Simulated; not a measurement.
The reference is InSe in the beta-GaS type structure (space group P6_3/mmc, No. 194; a = 4.0166 Å, c = 16.9326 Å; layered, stacked along the Cartesian z axis).

Structures relaxed with DFT with r2SCAN+rVV10, PAW potentials and a 500 eV plane-wave cutoff, no SOC.

Base:

Simulated powder pattern, Cu Kα, λ = 1.54184 Å (kinematic, ideal powder, no thermal factors, no anomalous dispersion; the 8 strongest lines at most, above 2 %, up to 2θ = 90°):

| 2θ (°) | I/Imax (%) | hkl |
|---|---|---|
| 20.99 | 69 | (004) |
| 25.61 | 100 | (100) |
| 26.15 | 48 | (101) |
| 30.18 | 66 | (103) |
| 37.05 | 80 | (105) |
| 45.15 | 85 | (110) |
| 45.68 | 90 | (107) |
| 50.29 | 39 | (114) |

The change: full substitution In → Ga, then cell and atoms are relaxed.

Q: Predict the new powder pattern.

A: 
Simulated powder pattern, Cu Kα, λ = 1.54184 Å (kinematic, ideal powder, no thermal factors, no anomalous dispersion; the 8 strongest lines at most, above 2 %, up to 2θ = 90°):

```
2θ (°)  d (Å)  I/Imax (%)    hkl
------  -----  ----------  -----
22.06   4.029          67  (004)
27.43   3.251          82  (100)
32.18   2.781         100  (103)
35.48   2.530          29  (104)
48.45   1.879          97  (107)
48.50   1.877          67  (110)
53.89   1.701          34  (114)
70.98   1.328          30  (207)
```

The indices refer to each structure's own conventional cell; one index is shown for lines that coincide.

Stability against distortions was not tested.
